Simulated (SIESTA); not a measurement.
A self-consistent single point of Sr3Ca (Pm-3m, 4 atoms in the cell) with SIESTA.

Level of theory: SIESTA with LDA PW92, numerical atomic orbitals DZP, PseudoDojo LDA standard norm-conserving potentials (rewritten from UPF to PSML).

```
Sr3Ca
1.0
    5.98875     0.00000     0.00000
    0.00000     5.98875     0.00000
    0.00000     0.00000     5.98875
Sr Ca
3 1
Cartesian
  0.00000   2.99437   2.99437
  2.99437   0.00000   2.99437
  2.99437   2.99437   0.00000
  0.00000   0.00000   0.00000
```

Reference input (self-consistent single point, DFT, GGA PBEsol, numerical atomic orbitals DZP, PseudoDojo PBEsol standard norm-conserving potentials (rewritten from UPF to PSML)): XC.functional = GGA; XC.authors = PBEsol; potentials = PseudoDojo PBEsol standard; PAO.BasisSize = DZP; PAO.EnergyShift = 0.01 Ry; MeshCutoff = 300 Ry; kgrid.MonkhorstPack = 4 4 4; OccupationFunction = MP; OccupationMPOrder = 0; ElectronicTemperature = 136 meV; MaxSCFIterations = 150; SCF.Mixer.Method = Pulay. This run's input differs from it in these lines:

```diff
@@ -1,2 +1,2 @@
-# files in the folder: Sr.psml Ca.psml (PseudoDojo PBEsol standard)
+# files in the folder: Sr.psml Ca.psml (PseudoDojo LDA standard)
 SystemName  Sr3Ca
@@ -24,4 +24,4 @@
 
-XC.functional                GGA
-XC.authors                   PBEsol
+XC.functional                LDA
+XC.authors                   PW92
 PAO.BasisSize                DZP
```

Log, with long lists cut:

```
        iscf     Eharris(eV)        E_KS(eV)     FreeEng(eV)     dDmax    Ef(eV) dHmax(eV)
   scf:    1    -3839.421917    -3844.490799    -3844.501191  0.698525 -2.697788  2.347534
   scf:    2    -3844.620582    -3844.556303    -3844.567015  0.022080 -2.700593  2.036526
   scf:    3    -3844.882182    -3844.743465    -3844.757249  0.144710 -2.728021  0.360593
   scf:    4    -3844.752018    -3844.749140    -3844.761174  0.033695 -2.749594  0.123112
   scf:    5    -3844.750143    -3844.749673    -3844.761738  0.008405 -2.746578  0.024124
   [... 2 lines left out ...]
   scf:    8    -3844.749715    -3844.749719    -3844.761781  0.000258 -2.748258  0.000197
   scf:    9    -3844.749719    -3844.749719    -3844.761781  0.000011 -2.748256  0.000093
   scf:   10    -3844.749717    -3844.749718    -3844.761781  0.000019 -2.748252  0.000003
   scf:   11    -3844.749718    -3844.749718    -3844.761781  0.000000 -2.748252  0.000000
SCF Convergence by DM+H criterion
max |DM_out - DM_in|         :     0.0000002751
max |H_out - H_in|      (eV) :     0.0000004058
SCF cycle converged after 11 iterations

Using DM_out to compute the final energy and forces

siesta: E_KS(eV) =            -3844.7497

siesta: E_KS - E_eggbox =     -3844.7497

siesta: Atomic forces (eV/Ang):
     1    0.000000    0.000000    0.000000
     2    0.000000    0.000000    0.000000
     3    0.000000    0.000000    0.000000
     4    0.000000    0.000000    0.000000
   Tot    0.000000    0.000000    0.000000
   Max    0.000000
   Res    0.000000    sqrt( Sum f_i^2 / 3N )
   Max    0.000000    constrained

Stress tensor Voigt[x,y,z,yz,xz,xy] (kbar):      -11.51      -11.51      -11.51        0.00        0.00        0.00
(Free)E + p*V (eV/cell)    -3843.2191
   [... lines left out ...]
siesta: FreeEng =     -3844.761781
siesta: Cell volume =        214.787277 Ang**3
siesta:          11.50705453         11.50705441  kBar
   [... lines left out ...]
               4px
   4 10.120   1.999   1.635  -0.319   2.014   2.014   2.014   0.255   0.255
              0.255

mulliken: Qtot =       40.000

Mulliken Atomic Populations:
Atom #   charge [q] valence [e]  Species
     1     0.039908    9.960092  Sr
     2     0.039908    9.960092  Sr
     3     0.039908    9.960092  Sr
     4    -0.119724   10.119724  Ca
 Total    -0.000000
```

The run converged in 11 iterations. Against the reference run the pressure goes from 1.83 to 1.15 GPa.

The starting cell comes from a database of computed structures (which also holds hypothetical and non-ambient phases and stackings), without a prior relaxation at this level. Values carry the incompleteness of an atom-centred basis.
